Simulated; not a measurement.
BeSe with two functionals, pressure 1.5 GPa

Consider BeSe in the zinc blende structure (space group F-43m, No. 216; a = 5.178 Å).

(Cell as relaxed with PBE.)

Levels (PAW): PBE (420 eV, no spin-orbit coupling); PBEsol (420 eV, no SOC).

Each level relaxes its own structure.

```tsv
base	PBE	PBEsol
volume per atom	17.35 Å³	16.86 Å³
lattice parameter a	5.178 Å	5.129 Å
band gap	2.67 eV	2.47 eV
```

Modification: a hydrostatic pressure of 1.5 GPa.

```json
[
 {"quantity": "band gap", "PBE": "2.63 eV", "PBEsol": "2.43 eV"},
 {"quantity": "electron mass", "PBE": "0.93 mₑ along k, 0.27 mₑ across (at X)", "PBEsol": "0.83 mₑ along k, 0.26 mₑ across (at X)"},
 {"quantity": "smallest direct gap", "PBE": "4.36 eV", "PBEsol": "4.42 eV"},
 {"quantity": "shortest interatomic distance", "PBE": "2.228 Å", "PBEsol": "2.207 Å"}
]
```

PBE's band gap lies 0.209 eV above PBEsol's; PBE's smallest direct gap lies 0.06 eV below PBEsol's; PBE's shortest interatomic distance lies 0.0203 Å above PBEsol's (0.9 %). Neither level is exact; PBEsol is the comparison here, not a measurement.

Load acts through the strain it causes; cell and atoms are relaxed under it. Effective masses come from finite differences of ±0.01 Å⁻¹. Along k means along the line from Γ to the band edge. No phonon test of stability was made.
